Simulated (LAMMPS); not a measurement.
LAMMPS 22 Jul 2025, classical MD, ReaxFF (ffield.reax.ZnOH): ZnO, 2744 atoms.

- task: MD, nve
- potential: ReaxFF, ffield.reax.ZnOH
- copies of the repeat unit: 7×7×7
- shape (slab and sphere leave vacuum in the box): bulk
- temperature: 800 K
- steps: 300
- timestep: 0.25 fs
- neighbor skin: 2 Å
- neigh_modify: every 1 delay 0 check yes
- thermo: 100
- tolerance of fix qeq/reaxff: 1e-06
- newton: on (default)
- atom_modify sort (bins of 2 Å where set): 1000 (default)
- comm_style: brick (default)
- box: 22.8 × 39.4 × 36.4 Å
- start: generated wurtzite lattice, warmed in an untimed run
- compared values: energy and forces of the first step, drift over the run

Machine: one whole node, Arm Neoverse V2, 96 cores on 1 socket, no SMT, 1 L3 cache group.

Wall times, medians of two to five repeats, each run alone on the node (launch to exit). Processes are pinned to neighbouring cores unless said otherwise. The times hold for this build (PyPI wheel: MPICH, OPENMP and OPT packages). Scratch files lie in a memory file system. A preparatory run goes ahead and isn't timed.

Ways to run it:
- 16 ranks × 2 threads, suffix = omp
- 8 ranks × 4 threads, suffix = omp
- 16 ranks, suffix = none (plain styles) (default)
- 8 ranks, suffix = none (plain styles) (default)
- 88 ranks, suffix = none (plain styles) (default)
- 32 ranks, suffix = omp
- 2 ranks, suffix = none (plain styles) (default)
- 48 ranks, suffix = none (plain styles) (default)
- 4 ranks, suffix = none (plain styles) (default)
- 64 ranks, suffix = none (plain styles) (default)
- 32 ranks, suffix = none (plain styles) (default)

Problem. Which of these needs the most memory in all, and which the least?

Solution. Most: 88 ranks, suffix = none (plain styles) (default), 4.1 GiB; least: 2 ranks, suffix = none (plain styles) (default), 0.33 GiB (peak over all processes with shared segments and scratch files, sampled up to once a second, or the high-water mark of the largest process where that is more).

```
way                                               memory in all  wall time
------------------------------------------------  -------------  ---------
2 ranks, suffix = none (plain styles) (default)        0.33 GiB       36 s
4 ranks, suffix = none (plain styles) (default)        0.45 GiB       21 s
8 ranks, suffix = none (plain styles) (default)        0.67 GiB       13 s
8 ranks × 4 threads, suffix = omp                      0.97 GiB      6.3 s
16 ranks, suffix = none (plain styles) (default)        1.0 GiB      8.6 s
16 ranks × 2 threads, suffix = omp                      1.5 GiB      6.2 s
32 ranks, suffix = none (plain styles) (default)        1.7 GiB      6.6 s
32 ranks, suffix = omp                                  2.3 GiB      7.6 s
48 ranks, suffix = none (plain styles) (default)        2.4 GiB      6.0 s
64 ranks, suffix = none (plain styles) (default)        3.0 GiB      5.9 s
88 ranks, suffix = none (plain styles) (default)        4.1 GiB      6.7 s
```
